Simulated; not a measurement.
**Input and output of a self-consistent single point for BaSn₃S₄ (Pm, 8 atoms in the cell) (unnamed code)**

Computed with LDA (PW92), PAW files made with PBE (plane waves; the unnamed code).

This input was run:

Unnamed-code input:
```yaml
crystal:
  lattice:
    - [4.449010, 0.000000, 0.000000]
    - [0.000000, 4.205070, 0.000000]
    - [-0.101784, 0.000000, 11.745549]
  atoms:
    - { symbol: Ba, position: [0.418110, 0.500000, 0.612650] }
    - { symbol: Sn, position: [0.149520, 0.500000, 0.105850] }
    - { symbol: Sn, position: [0.632800, 0.000000, 0.358630] }
    - { symbol: Sn, position: [0.870090, 0.000000, 0.879990] }
    - { symbol: S, position: [0.481910, 0.500000, 0.882260] }
    - { symbol: S, position: [0.008870, 0.500000, 0.351010] }
    - { symbol: S, position: [0.517470, 0.000000, 0.147640] }
    - { symbol: S, position: [0.921220, 0.000000, 0.661980] }
basis:
  ecutwfc: 30.9 Ry
kpoints:
  mp_grid: { grid: [3, 4, 2] }
hamiltonian:
  xc: lda
  pseudopotentials: { paw: { folder: ./paw }, kind: paw }
scf:
  occupations: { method: fermi_dirac, width: 0.0037 Ry }
output:
  forces: true
  eigenvalues: true
  stress: true
```

Output (repeated stretches shortened):

```
WARN dft: RAYON_NUM_THREADS=1 ignored (pool sized by the plan → 1); use --threads N
Pseudopotentials: kind: paw
Pseudopotential: Ba, paw, valence charge 10
Pseudopotential: Sn, paw, valence charge 14
Pseudopotential: S, paw, valence charge 6
Crystal: 8 atoms, lattice volume = 219.740 Å³
Basis set: ecut = 420.4159175005146 eV, 4297 PW (Γ)
Bands: 46, of which v1, the nominal top of the filled ones, is band 38 counted from 1 (37 counted from 0)
Symmetry: 2 space group operations
Space group: Pm (ITA 6), of the structure as read, at distance tolerance 6.0e-5 Å
k-points: 12 of 24 (time reversal used)
PAW frozen core: Ba, regenerated for the run's functional, and the local potential with it
PAW frozen core: Sn, regenerated for the run's functional, and the local potential with it
PAW frozen core: S, regenerated for the run's functional, and the local potential with it
Initial density: superposition of atomic densities (chi_scale 0.1, normalization cell, long waves 10 % of neutral atoms (reshape's long-wave potential 1.10 eV rms, cloud 3.20 Å wide))
Initial wavefunctions: pseudopotential atomic-orbital guess
Eigensolver: davidson
Functional: x = slater, c = lda
SCF iter   1: F=—  HF=-26912.327046 eV  |F-HF|=—  |Δ(HF+E_count)|=         —  Δρ=5.55e-2  dr2=1.23e2  ethr=3.10e-3  ⟨swp⟩=18.7  Hψ=4043  notcnv=0
all-band conjugate gradients solve this SCF's bands
preconditioner: auto → Kerker (q_TF=auto, 2.286 Å⁻¹)
SCF iter   2: F=—  HF=-26906.826637 eV  |F-HF|=—  |Δ(HF+E_count)|=    5.50e0  Δρ=2.45e-2  dr2=2.33e1  ethr=3.10e-3  ⟨swp⟩=6.7  Hψ=1257  notcnv=0  defer=3
SCF iter   3: F=—  HF=-26904.878522 eV  |F-HF|=—  |Δ(HF+E_count)|=    1.95e0  Δρ=1.40e-2  dr2=1.02e1  ethr=3.10e-3  ⟨swp⟩=5.8  Hψ=1060  notcnv=0  defer=22
SCF iter   4: F=—  HF=-26903.823731 eV  |F-HF|=—  |Δ(HF+E_count)|=    1.05e0  Δρ=7.88e-3  dr2=2.10e0  ethr=3.10e-3  ⟨swp⟩=7.6  Hψ=1306  notcnv=0  defer=30
SCF iter   5: F=—  HF=-26903.520648 eV  |F-HF|=—  |Δ(HF+E_count)|=   3.03e-1  Δρ=4.42e-3  dr2=4.86e-1  ethr=2.77e-3  ⟨swp⟩=6.9  Hψ=1099  notcnv=0  defer=28
SCF iter   6: F=—  HF=-26903.447463 eV  |F-HF|=—  |Δ(HF+E_count)|=   7.32e-2  Δρ=2.02e-3  dr2=8.51e-2  ethr=6.40e-4  ⟨swp⟩=7.0  Hψ=1013  notcnv=0  defer=26
SCF iter   7: F=—  HF=-26903.434904 eV  |F-HF|=—  |Δ(HF+E_count)|=   1.26e-2  Δρ=8.24e-4  dr2=1.81e-2  ethr=1.12e-4  ⟨swp⟩=5.9  Hψ=937  notcnv=0  defer=21
SCF iter   8: F=—  HF=-26903.432048 eV  |F-HF|=—  |Δ(HF+E_count)|=   2.86e-3  Δρ=4.27e-4  dr2=5.49e-3  ethr=2.38e-5  ⟨swp⟩=3.6  Hψ=949  notcnv=0  defer=20
SCF iter   9: F=—  HF=-26903.431040 eV  |F-HF|=—  |Δ(HF+E_count)|=   1.01e-3  Δρ=2.49e-4  dr2=1.27e-3  ethr=7.22e-6  ⟨swp⟩=3.4  Hψ=922  notcnv=0  defer=20
SCF iter  10: F=—  HF=-26903.430826 eV  |F-HF|=—  |Δ(HF+E_count)|=   2.14e-4  Δρ=1.32e-4  dr2=1.98e-4  ethr=1.67e-6  ⟨swp⟩=3.1  Hψ=870  notcnv=0  defer=20
SCF iter  11: F=—  HF=-26903.430794 eV  |F-HF|=—  |Δ(HF+E_count)|=   3.24e-5  Δρ=6.03e-5  dr2=2.22e-5  ethr=2.60e-7  ⟨swp⟩=2.0  Hψ=928  notcnv=0  defer=20
SCF iter  12: F=—  HF=-26903.430768 eV  |F-HF|=—  |Δ(HF+E_count)|=   2.60e-5  Δρ=2.17e-5  dr2=2.49e-6  ethr=2.92e-8  ⟨swp⟩=2.8  Hψ=1019  notcnv=0  defer=20
SCF iter  13: F=—  HF=-26903.430767 eV  |F-HF|=—  |Δ(HF+E_count)|=   3.53e-7  Δρ=7.28e-6  dr2=3.14e-7  ethr=3.28e-9  ⟨swp⟩=2.0  Hψ=926  notcnv=0  defer=20
SCF iter  14: F=-26903.430767 eV  HF=-26903.430767 eV  |F-HF|=1.84e-8  |Δ(HF+E_count)|=   2.70e-8  Δρ=2.80e-6  dr2=3.70e-8  ethr=1.32e-10  ⟨swp⟩=22.2  Hψ=4068  notcnv=0
SCF 1 converged in 14 iterations: F = -26903.430767 eV  dr2 = 3.70e-8
SCF converged after 14 iterations
Free energy (F): -26903.430767 eV
Harris-Foulkes:  -26903.430767 eV  (|F-HF|=1.84e-8)
Internal energy: -26903.430767 eV  (E = F + TS)
E sigma→0 (E₀):  -26903.430767 eV
Entropy (-TS):   -0.000001 eV (-0.000 meV/atom)
Fermi energy:    7.322360 eV
--- Per-component energies (eV) ---
  E_band       = -422.439958
  E_kinetic    = 1080.036982
  E_local      = -4736.510679  (includes V_loc(G=0)·N_el)
  E_nonlocal   = 686.990009
  E_hartree    = 2151.553025
  E_xc         = -922.088372
  E_vxc        = -700.424177  (∫ρ·V_xc dr)
  E_paw        = -20007.100871  (= ΣΔE_a)
  E_vpaw       = -1055.640280  (= ΣTr[D̂ρ^β])
  E_aug_tail   = 0.000829  (compensation charges beyond the density's cutoff)
  E_ewald      = -5158.481672
  E_core_change = 2.169983  (= ΣΔE_core)
  E_smearing   = -0.000001  (= −TS)
  E_closure    = 0.000000  (closes the sum)
  Σ components = -26903.430767   (vs F -26903.430767, Δ=0.00e0)
--- Forces (eV/Å), atoms counted from 1 ---
  atom   1  Ba    -0.01029978     0.00000000     0.03619536
  atom   2  Sn     0.16022840     0.00000000    -0.03601191
  atom   3  Sn     0.17244712     0.00000000    -0.08862867
  atom   4  Sn    -0.23536854     0.00000000    -0.00380482
  atom   5  S      0.09415403     0.00000000    -0.01600037
  atom   6  S     -0.13825346     0.00000000     0.05539581
  atom   7  S      0.05568936     0.00000000    -0.00369841
  atom   8  S     -0.09859837     0.00000000     0.05650646
  max |Σ_I F_I| component: 4.65e-5 eV/Å
--- Stress (GPa, compression-positive) ---
       -4.398437       0.000000       0.086803
        0.000000      -4.386894       0.000000
        0.086803       0.000000      -4.097491
  P = ⅓ Tr σ = -4.2943 GPa (-42.943 kbar)
  The stress holds the Pulay correction. Without it, at fixed plane waves, as pw.x and ABINIT print it: P = -4.3183 GPa
--- Band table (eV; the first three rows and the last of 12) ---
  k-point 0: bands = ["-20.1028", "-14.2916", "-14.2803", "-14.2680", "-14.2560", "-14.2501", "-14.2433", "-14.2428", "-14.2373", "-14.2253", "-14.2151", "-13.9528", "-13.9411", "-13.9335", "-13.9001", "-13.8984", "-6.2900", "-5.9736", "-5.2194", [...]
  k-point 1: bands = ["-20.1028", "-14.2916", "-14.2803", "-14.2680", "-14.2560", "-14.2501", "-14.2433", "-14.2428", "-14.2373", "-14.2253", "-14.2151", "-13.9528", "-13.9411", "-13.9335", "-13.9001", "-13.8984", "-6.3415", "-5.8294", "-5.3335", [...]
  k-point 2: bands = ["-20.0847", "-14.2893", "-14.2813", "-14.2653", "-14.2525", "-14.2517", "-14.2443", "-14.2418", "-14.2353", "-14.2286", "-14.2137", "-13.9494", "-13.9425", "-13.9317", "-13.9034", "-13.8965", "-6.0568", "-5.9954", "-5.6499", [...]
  k-point 11: bands = ["-20.0537", "-14.2989", "-14.2831", "-14.2608", "-14.2501", "-14.2499", "-14.2453", "-14.2411", "-14.2305", "-14.2264", "-14.2126", "-13.9578", "-13.9384", "-13.9234", "-13.9065", "-13.8950", "-5.9236", "-5.5033", "-5.4170", [...]
```

The run converged in 14 iterations.

The starting cell comes from a database of computed structures (which also holds hypothetical and non-ambient phases and stackings), without a prior relaxation at this level. With a pressure of about -4 GPa the cell is away from its equilibrium volume at this level. The unnamed code's pressure includes its estimate of the finite-basis (Pulay) stress. A band gap read from the levels on this mesh would be too large, since another mesh or the band path of this cell gives a smaller one.
